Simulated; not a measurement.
**BeSe, alloy series**

Base system: BeSe in the zinc blende structure (space group F-43m, No. 216; a = 5.129 Å).

The other end (x = 1) is BeTe in the zinc blende structure (space group F-43m, No. 216): 22.00 Å³/atom, gap 1.84 eV.

Te replaces a fraction x of Se; each row is one arrangement (x, atoms in the cell, starting space group or random), fully relaxed.

Method: plane-wave PAW DFT at the PBEsol level (unnamed code 420 eV), spin-orbit coupling left out.

Notes on the quantities. gap character: in this cell's own zone, which can be folded; bowing parameter b of this ordering: Eg = [1−x] Eg[0] + x Eg[1] − b x [1−x]; deviation of the volume from the linear: Vegard-type) interpolation.

```tsv
case	gap character	bowing parameter b of this ordering	deviation of the volume from the linear	density
base	–	–	–	4.33 g/cm³
x(Te) = 0.25, 8 atoms, Cm	indirect, Γ → Y₂	2.5 eV	-0.2 %	4.59 g/cm³
x(Te) = 0.25, 8 atoms, Pmm2	indirect, Y → Γ	2.9 eV	-0.3 %	4.60 g/cm³
x(Te) = 0.333, 6 atoms, P3m1	indirect, Γ → M	3.3 eV	-0.1 %	4.66 g/cm³
x(Te) = 0.5, 8 atoms, P-4m2	direct at Γ	1.2 eV	-0.3 %	4.81 g/cm³
x(Te) = 0.5, 8 atoms, Cm	indirect, Γ → Y₂	1.5 eV	-0.4 %	4.82 g/cm³
x(Te) = 0.667, 6 atoms, I-4m2	indirect, Γ → M	0.9 eV	-0.3 %	4.94 g/cm³
x(Te) = 0.75, 8 atoms, Amm2	direct at Γ	1.9 eV	-0.1 %	4.99 g/cm³
```




These are small ordered cells, not random alloys; other orderings at the same x differ. Spin-orbit coupling, missing from the scalar runs, can matter with Te. Stability against distortions was not tested. Labels are those of the standard path for the cell's own space group.
